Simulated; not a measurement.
## LiTaO3 with two functionals, uniaxial strain ε_xx = −2.96 %

Base system: LiTaO3 (space group R3c, No. 161).

```xyz
10
Lattice="2.5959 1.4987 4.6407 -2.5959 1.4987 4.6407 0.0000 -2.9975 4.6407" Properties=species:S:1:pos:R:3 pbc="T T T"
Li     0.0000     0.0000     9.8243
Li     0.0000     0.0000     2.8633
Ta     0.0000     0.0000    13.7518
Ta     0.0000     0.0000     6.7908
O     -0.6322     1.4571     8.1503
O      1.5780    -0.1810     8.1503
O     -0.9457    -1.2761     8.1503
O      1.0179     1.3178     5.8299
O      0.6322    -1.5404     5.8299
O     -1.6502     0.2227     5.8299
```

Cartesian axes are those of the cell as printed.

(Cell as relaxed with PBE.)

Levels (PAW): PBE (420 eV, no spin-orbit coupling); r2SCAN (500 eV, spin-orbit coupling left out).

Each level relaxes its own structure.

```tsv
base	PBE	r2SCAN
volume per atom	10.83 Å³	10.51 Å³
lattice parameter a	5.192 Å	5.137 Å
```

It is then changed as follows: uniaxial strain ε_xx = −2.96 %, all other strain components held at zero, atoms relaxed at fixed cell.

```json
[
 {"quantity": "stress (xx, yy, zz, yz, xz, xy; compression positive)", "PBE": "(6.90, 1.82, 2.54, -0.11, 0.00, 0.00) GPa", "r2SCAN": "(7.58, 1.94, 2.84, -0.18, 0.00, 0.00) GPa"},
 {"quantity": "energy relative to the base (free energy F)", "PBE": "+6.8 meV/atom", "r2SCAN": "+7.2 meV/atom"},
 {"quantity": "shortest interatomic distance", "PBE": "1.907 Å", "r2SCAN": "1.896 Å"}
]
```

PBE's energy relative to the base lies 0.5 meV/atom below r2SCAN's; PBE's shortest interatomic distance lies 0.011 Å above r2SCAN's (0.6 %). Neither level is exact; r2SCAN is the comparison here, not a measurement.

Stability against distortions was not tested.
